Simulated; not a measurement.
Input:

```
SnSe
1.0
    0.00000     3.03021     3.03021
    3.19445     0.00000     3.03021
    3.19445     3.03021     0.00000
Sn Se
1 1
Direct
  0.00000   0.00000   0.00000
  0.50000   0.50000   0.50000
```

No spin polarisation.

Calculations: plane-wave PAW DFT at the PBE level (unnamed code 420 eV), no SOC, earlier PAW set. k-mesh 9×9×9 (Γ-centred); smearing 0.05 eV (Fermi–Dirac).

Question: Predict the space group and pressure.

Answer: 
- Space group: I4/mmm (No. 139)
- Pressure (mean of the normal stresses, compression positive): -2.0 GPa

The cells carry an imposed strain or load. Whether these cells are dynamically stable was not tested. The cell was made from SnSe in the rock salt structure (space group Fm-3m, No. 225) by this change: uniaxial strain ε_xx = +5.42 %.
